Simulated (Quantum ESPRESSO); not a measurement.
Quantum ESPRESSO run on a (001) slab of Ti3Al (cut from a parent of space group no. 194; 16 atoms in the cell): self-consistent single point.

Method: PBE, PseudoDojo standard norm-conserving (PBE) pseudopotentials (plane waves; Quantum ESPRESSO).

```xyz
16
Lattice="5.6425 0.0000 0.0000 -2.8213 4.8866 0.0000 0.0000 0.0000 20.9459" Properties=species:S:1:pos:R:3 pbc="T T T"
Ti     2.8213     3.2241     7.0000
Ti     0.0000     1.6624     9.3153
Ti    -1.3816     4.0554     9.3153
Ti     4.2028     0.8312     7.0000
Ti     1.4397     0.8312     7.0000
Ti     1.3816     4.0554     9.3153
Ti     2.8213     3.2241    11.6306
Ti     0.0000     1.6624    13.9459
Ti    -1.3816     4.0554    13.9459
Ti     4.2028     0.8312    11.6306
Ti     1.4397     0.8312    11.6306
Ti     1.3816     4.0554    13.9459
Al     0.0000     3.2577     7.0000
Al     2.8213     1.6289     9.3153
Al     0.0000     3.2577    11.6306
Al     2.8213     1.6289    13.9459
```

Reference input (self-consistent single point, DFT, PBE, plane waves, PseudoDojo standard norm-conserving (PBE) pseudopotentials): ecutwfc = 85 Ry; occupations = smearing; smearing = fermi-dirac; degauss = 0.0099958 Ry; mixing_mode = local-TF; potentials = {Ti: Ti.upf, Al: Al.upf}; K_POINTS = automatic 4 4 1 0 0 0; conv_thr = 1e-10 Ry; mixing_beta = 0.5. This run's input differs from it in these lines:

```diff
@@ -17,3 +17,3 @@
     smearing = 'fermi-dirac'
-    degauss = 0.0099958
+    degauss = 0.002205
 /
@@ -45,3 +45,3 @@
 K_POINTS {automatic}
-4 4 1  0 0 0
+5 5 1  0 0 0
```

Log, with long lists cut:

```
     Self-consistent Calculation

     iteration #  1     ecut=    85.00 Ry     beta= 0.50

     total energy              =   -1442.63459502 Ry
     estimated scf accuracy    <      12.24659373 Ry

     iteration #  2     ecut=    85.00 Ry     beta= 0.50

     total energy              =   -1442.90944331 Ry
     estimated scf accuracy    <       1.43930655 Ry

     iteration #  3     ecut=    85.00 Ry     beta= 0.50

     negative rho (up, down):  1.073E-05 0.000E+00

     total energy              =   -1442.69249196 Ry
     estimated scf accuracy    <       1.37688149 Ry

   [... 19 blocks of this kind left out ...]

     iteration # 23     ecut=    85.00 Ry     beta= 0.50

     total energy              =   -1442.87349864 Ry
     estimated scf accuracy    <          1.7E-10 Ry

     iteration # 24     ecut=    85.00 Ry     beta= 0.50
     End of self-consistent calculation

     the Fermi energy is     3.4975 ev

!    total energy              =   -1442.87349864 Ry
     estimated scf accuracy    <          4.1E-12 Ry
     smearing contrib. (-TS)   =      -0.00699833 Ry
     internal energy E=F+TS    =   -1442.86650031 Ry

     convergence has been achieved in  24 iterations

     Forces acting on atoms (cartesian axes, Ry/au):

     atom    1 type  1   force =     0.00000000   -0.00084862    0.00723368
     atom    2 type  1   force =     0.00000000   -0.00517711   -0.01565629
     atom    3 type  1   force =    -0.00448351    0.00258856   -0.01565629
     atom    4 type  1   force =    -0.00073492    0.00042431    0.00723368
     atom    5 type  1   force =     0.00073492    0.00042431    0.00723368
   [... lines left out ...]

     Total force =     0.046664     Total SCF correction =     0.000011

          total   stress  (Ry/bohr**3)                   (kbar)     P=        8.56
   0.00008087   0.00000000   0.00000000           11.90        0.00        0.00
   0.00000000   0.00008087  -0.00000000            0.00       11.90       -0.00
   0.00000000   0.00000000   0.00001273            0.00        0.00        1.87

   JOB DONE.
```

The run converged in 24 iterations. Against the reference run the free energy goes up by 45.0 meV/atom and the largest force goes from 0.402 to 0.424 eV/Å.

The starting cell comes from a database of computed structures (which also holds hypothetical and non-ambient phases and stackings), without a prior relaxation at this level. The slab is cut from that crystal, and its faces are unrelaxed. Its lattice was rescaled in the plane by a random factor within 2.5 % of one. Spin polarisation is off.

Cost on one core of a shared machine: roughly 20 min.
